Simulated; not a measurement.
# PtS: energy against strain

PtS (P4_2/mmc, 18.318 Å³/atom and stress up to 0.01 GPa in the relaxed cell, c along z) under an equal strain ε in the (001) plane with the normal axis free, as in a coherent film. PBEsol in a plane-wave DFT program (PAW, default set), 420 eV, 10×10×6 Γ-centred mesh, Fermi-Dirac smearing 0.05 eV; ions are relaxed, or left where forces stay under 0.02 eV/Å, within the symmetry of each cell.

Here s stands for strain and y for E less E0.

| strain (%) | E less E0 (meV/atom) |
|---|---|
| -3.00 | ? |
| -1.20 | 2.59 |
| -0.60 | 0.64 |
| 0.00 | 0.00 |
| 0.60 | 0.66 |
| 1.20 | 2.62 |

Fit y of the 5 rows that show it with a parabola. Least squares gives y = -0.001 + 0.0133·s + 1.8095·s². Residuals (row less fit): 0.001, -0.002, 0.001, 0.002, -0.001; standard error 0.002 (degrees of freedom: 2). The quadratic coefficient over the volume, 1.8095 meV × 10⁴ × 0.1602 / 18.318 Å³, is the biaxial elastic modulus of this plane = 158.3 ± 0.2 GPa (± standard error of the fit, which holds the terms cut off).

Question: What does the fit predict for y at s = -3.00, and how far is the calculated value from it?

Answer: y = -0.001 + 0.0133 × (-3.0) + 1.8095 × (-3.0)² = 16.245 meV/atom. The calculation gives 16.38 meV/atom, 0.135 meV/atom above the prediction (0.8 % of the range of y in the table). The row lies outside the fitted rows, so this is an extrapolation. The scatter of the fitted rows lies at the last printed digit.

A polynomial of degree 3 through the 10 other runs of the series gives 16.38 there, so most of the miss is curvature that the fit leaves out. The start is a measured cell from the literature; how it stands against other phases or cation orders wasn't checked. Spin-orbit coupling is left out, which can shift these values for the heavy elements here. Rows are the converged runs of the series near zero and its far end; series whose fitted rows scatter by over a few per cent of the range, as at a crossing or softening among them, aren't shown in this form, nor equations of state whose B0' disagrees with the runs' pressures. Most that stay on the fit to the last digits aren't either.
